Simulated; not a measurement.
```yaml
crystal:
  lattice:
    - [8.80709, 0.00000, 0.00000]
    - [0.00000, 4.40354, 0.00000]
    - [0.00000, 0.00000, 35.18591]
  atoms:
    - { symbol: S, position: [0.25000, 0.00000, 0.00389] }
    - { symbol: Sb, position: [0.75000, 0.00000, 0.00052] }
    - { symbol: Al, position: [0.25000, 0.50000, 0.03830] }
    - { symbol: Al, position: [0.75000, 0.50000, 0.04171] }
    - { symbol: Sb, position: [0.00455, 0.50000, 0.08370] }
    - { symbol: Sb, position: [0.49545, 0.50000, 0.08370] }
    - { symbol: Al, position: [0.00719, 0.00000, 0.12768] }
    - { symbol: Al, position: [0.49281, 0.00000, 0.12768] }
    - { symbol: Sb, position: [0.25000, 0.00000, 0.17391] }
    - { symbol: Sb, position: [0.75000, 0.00000, 0.16991] }
    - { symbol: Al, position: [0.25000, 0.50000, 0.21774] }
    - { symbol: Al, position: [0.75000, 0.50000, 0.21433] }
    - { symbol: Sb, position: [0.99524, 0.50000, 0.26024] }
    - { symbol: Sb, position: [0.50476, 0.50000, 0.26024] }
    - { symbol: Al, position: [0.99502, 0.00000, 0.30438] }
    - { symbol: Al, position: [0.50498, 0.00000, 0.30438] }
    - { symbol: Sb, position: [0.25000, 0.00000, 0.34633] }
    - { symbol: Sb, position: [0.75000, 0.00000, 0.35078] }
    - { symbol: Al, position: [0.25000, 0.50000, 0.38993] }
    - { symbol: Al, position: [0.75000, 0.50000, 0.39554] }
    - { symbol: Sb, position: [0.01049, 0.50000, 0.43684] }
    - { symbol: Sb, position: [0.48951, 0.50000, 0.43684] }
    - { symbol: Al, position: [0.01383, 0.00000, 0.48078] }
    - { symbol: Al, position: [0.48617, 0.00000, 0.48078] }
    - { symbol: S, position: [0.25000, 0.00000, 0.51724] }
    - { symbol: Sb, position: [0.75000, 0.00000, 0.52011] }
    - { symbol: Cd, position: [0.25000, 0.50000, 0.56323] }
    - { symbol: Cd, position: [0.75000, 0.50000, 0.56762] }
    - { symbol: S, position: [0.01002, 0.50000, 0.60420] }
    - { symbol: S, position: [0.48998, 0.50000, 0.60420] }
    - { symbol: Cd, position: [0.00673, 0.00000, 0.64376] }
    - { symbol: Cd, position: [0.49327, 0.00000, 0.64376] }
    - { symbol: S, position: [0.25000, 0.00000, 0.68442] }
    - { symbol: S, position: [0.75000, 0.00000, 0.68004] }
    - { symbol: Cd, position: [0.25000, 0.50000, 0.72344] }
    - { symbol: Cd, position: [0.75000, 0.50000, 0.71971] }
    - { symbol: S, position: [0.99517, 0.50000, 0.76015] }
    - { symbol: S, position: [0.50483, 0.50000, 0.76015] }
    - { symbol: Cd, position: [0.99413, 0.00000, 0.79934] }
    - { symbol: Cd, position: [0.50587, 0.00000, 0.79934] }
    - { symbol: S, position: [0.25000, 0.00000, 0.83541] }
    - { symbol: S, position: [0.75000, 0.00000, 0.84049] }
    - { symbol: Cd, position: [0.25000, 0.50000, 0.87394] }
    - { symbol: Cd, position: [0.75000, 0.50000, 0.88018] }
    - { symbol: S, position: [0.01119, 0.50000, 0.91600] }
    - { symbol: S, position: [0.48881, 0.50000, 0.91600] }
    - { symbol: Cd, position: [0.00801, 0.00000, 0.95575] }
    - { symbol: Cd, position: [0.49199, 0.00000, 0.95575] }
```

These are PBE (plane waves to 420 eV, PAW) values and carry that method's errors. No spin–orbit coupling; with elements this heavy it can move edges by tenths of an eV. Its k-point mesh 3×6×1, Fermi–Dirac width 0.01 eV.

Q: This cell holds two materials in layers. Name them, and give its gap.

A: A (001) superlattice of 6 double layers of AlSb and 6 of CdS (both in the zinc blende type), in-plane lattice that of AlSb; at each interface one plane holds the two anions half and half, in a 2x1 pattern; the cell holds S12Sb12Al12Cd12 (CdS held in this type, which need not be the stable form).
- strain of bulk CdS held on this lattice, in plane and along the normal = +5.09 %, then -7.59 %
- PBE gap of the superlattice over the mesh and listed points off it = under 0.05 eV, a closing that PBE's small gaps can cause
- slope of the mean potential energy in AlSb = -0.9 MV/cm × e
- slope of the mean potential energy in CdS = +1.0 MV/cm × e
